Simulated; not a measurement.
Start of a relaxation of MoTe2 on WS2 (WS2 trigonal-prismatic (1H); MoTe2 trigonal-prismatic (1H); layers strained to one cell):

```yaml
crystal:
  lattice:
    - [9.47808, 0.00000, 0.00000]
    - [-4.73904, 8.20825, 0.00000]
    - [0.00000, 0.00000, 27.96000]
  atoms:
    - { symbol: S, position: [0.22222, 0.11111, 0.32189] }
    - { symbol: S, position: [0.22222, 0.44444, 0.32189] }
    - { symbol: S, position: [0.22222, 0.77778, 0.32189] }
    - { symbol: S, position: [0.55556, 0.11111, 0.32189] }
    - { symbol: S, position: [0.55556, 0.44444, 0.32189] }
    - { symbol: S, position: [0.55556, 0.77778, 0.32189] }
    - { symbol: S, position: [0.88889, 0.11111, 0.32189] }
    - { symbol: S, position: [0.88889, 0.44444, 0.32189] }
    - { symbol: S, position: [0.88889, 0.77778, 0.32189] }
    - { symbol: W, position: [0.11111, 0.22222, 0.37804] }
    - { symbol: W, position: [0.11111, 0.55556, 0.37804] }
    - { symbol: W, position: [0.11111, 0.88889, 0.37804] }
    - { symbol: W, position: [0.44444, 0.22222, 0.37804] }
    - { symbol: W, position: [0.44444, 0.55556, 0.37804] }
    - { symbol: W, position: [0.44444, 0.88889, 0.37804] }
    - { symbol: W, position: [0.77778, 0.22222, 0.37804] }
    - { symbol: W, position: [0.77778, 0.55556, 0.37804] }
    - { symbol: W, position: [0.77778, 0.88889, 0.37804] }
    - { symbol: S, position: [0.22222, 0.11111, 0.43419] }
    - { symbol: S, position: [0.22222, 0.44444, 0.43419] }
    - { symbol: S, position: [0.22222, 0.77778, 0.43419] }
    - { symbol: S, position: [0.55556, 0.11111, 0.43419] }
    - { symbol: S, position: [0.55556, 0.44444, 0.43419] }
    - { symbol: S, position: [0.55556, 0.77778, 0.43419] }
    - { symbol: S, position: [0.88889, 0.11111, 0.43419] }
    - { symbol: S, position: [0.88889, 0.44444, 0.43419] }
    - { symbol: S, position: [0.88889, 0.77778, 0.43419] }
    - { symbol: Te, position: [0.33333, 0.66667, 0.54864] }
    - { symbol: Te, position: [0.19048, 0.95238, 0.54864] }
    - { symbol: Te, position: [0.47619, 0.38095, 0.54864] }
    - { symbol: Te, position: [0.76191, 0.80952, 0.54864] }
    - { symbol: Te, position: [0.61905, 0.09524, 0.54864] }
    - { symbol: Te, position: [0.90476, 0.52381, 0.54864] }
    - { symbol: Te, position: [0.04762, 0.23810, 0.54864] }
    - { symbol: Mo, position: [0.38095, 0.90476, 0.61338] }
    - { symbol: Mo, position: [0.23810, 0.19048, 0.61338] }
    - { symbol: Mo, position: [0.52381, 0.61905, 0.61338] }
    - { symbol: Mo, position: [0.80952, 0.04762, 0.61338] }
    - { symbol: Mo, position: [0.66667, 0.33333, 0.61338] }
    - { symbol: Mo, position: [0.95238, 0.76190, 0.61338] }
    - { symbol: Mo, position: [0.09524, 0.47619, 0.61338] }
    - { symbol: Te, position: [0.33333, 0.66667, 0.67811] }
    - { symbol: Te, position: [0.19048, 0.95238, 0.67811] }
    - { symbol: Te, position: [0.47619, 0.38095, 0.67811] }
    - { symbol: Te, position: [0.76191, 0.80952, 0.67811] }
    - { symbol: Te, position: [0.61905, 0.09524, 0.67811] }
    - { symbol: Te, position: [0.90476, 0.52381, 0.67811] }
    - { symbol: Te, position: [0.04762, 0.23810, 0.67811] }
```

All values below come from PBE+D3(BJ) (plane waves to 420 eV, PAW). Scalar-relativistic, without spin–orbit coupling; the runs are not spin-polarised. Its k-point mesh 4×4×1, Fermi–Dirac width 0.01 eV. A dipole correction is on.

Held fixed: the whole cell; free forces relaxed under 0.02 eV/Å.

What does it relax into, and how much energy is released?

The energy falls by 0.166 eV, and the end has space group P3, which the start had and the run cannot lower; the largest move of an atom within the cell is 0.122 Å (Te32).

```yaml
crystal:
  lattice:
    - [9.47808, 0.00000, 0.00000]
    - [-4.73904, 8.20825, 0.00000]
    - [0.00000, 0.00000, 27.96000]
  atoms:
    - { symbol: S, position: [0.22143, 0.11126, 0.31930] }
    - { symbol: S, position: [0.22213, 0.44432, 0.31944] }
    - { symbol: S, position: [0.22219, 0.77787, 0.31944] }
    - { symbol: S, position: [0.55467, 0.11045, 0.31899] }
    - { symbol: S, position: [0.55578, 0.44533, 0.31899] }
    - { symbol: S, position: [0.55568, 0.77781, 0.31944] }
    - { symbol: S, position: [0.88874, 0.11016, 0.31930] }
    - { symbol: S, position: [0.88955, 0.44422, 0.31899] }
    - { symbol: S, position: [0.88984, 0.77857, 0.31930] }
    - { symbol: W, position: [0.11060, 0.22223, 0.37583] }
    - { symbol: W, position: [0.11127, 0.55548, 0.37572] }
    - { symbol: W, position: [0.11162, 0.88940, 0.37583] }
    - { symbol: W, position: [0.44427, 0.22284, 0.37526] }
    - { symbol: W, position: [0.44452, 0.55579, 0.37572] }
    - { symbol: W, position: [0.44421, 0.88873, 0.37572] }
    - { symbol: W, position: [0.77716, 0.22143, 0.37526] }
    - { symbol: W, position: [0.77857, 0.55573, 0.37526] }
    - { symbol: W, position: [0.77777, 0.88838, 0.37583] }
    - { symbol: S, position: [0.22280, 0.11251, 0.43210] }
    - { symbol: S, position: [0.22214, 0.44436, 0.43226] }
    - { symbol: S, position: [0.22222, 0.77786, 0.43226] }
    - { symbol: S, position: [0.55473, 0.11182, 0.43139] }
    - { symbol: S, position: [0.55709, 0.44527, 0.43139] }
    - { symbol: S, position: [0.55564, 0.77778, 0.43226] }
    - { symbol: S, position: [0.88749, 0.11028, 0.43210] }
    - { symbol: S, position: [0.88818, 0.44291, 0.43139] }
    - { symbol: S, position: [0.88972, 0.77720, 0.43210] }
    - { symbol: Te, position: [0.33333, 0.66667, 0.55222] }
    - { symbol: Te, position: [0.18973, 0.95170, 0.55249] }
    - { symbol: Te, position: [0.47435, 0.37904, 0.55296] }
    - { symbol: Te, position: [0.76197, 0.81027, 0.55249] }
    - { symbol: Te, position: [0.62096, 0.09531, 0.55296] }
    - { symbol: Te, position: [0.90469, 0.52565, 0.55296] }
    - { symbol: Te, position: [0.04830, 0.23803, 0.55249] }
    - { symbol: Mo, position: [0.38089, 0.90453, 0.61629] }
    - { symbol: Mo, position: [0.23725, 0.18934, 0.61670] }
    - { symbol: Mo, position: [0.52365, 0.61911, 0.61629] }
    - { symbol: Mo, position: [0.81066, 0.04791, 0.61670] }
    - { symbol: Mo, position: [0.66667, 0.33333, 0.61657] }
    - { symbol: Mo, position: [0.95209, 0.76275, 0.61670] }
    - { symbol: Mo, position: [0.09547, 0.47635, 0.61629] }
    - { symbol: Te, position: [0.33333, 0.66667, 0.68021] }
    - { symbol: Te, position: [0.19072, 0.95192, 0.68055] }
    - { symbol: Te, position: [0.47594, 0.38096, 0.68037] }
    - { symbol: Te, position: [0.76120, 0.80928, 0.68055] }
    - { symbol: Te, position: [0.61904, 0.09498, 0.68037] }
    - { symbol: Te, position: [0.90502, 0.52406, 0.68037] }
    - { symbol: Te, position: [0.04808, 0.23880, 0.68055] }
```
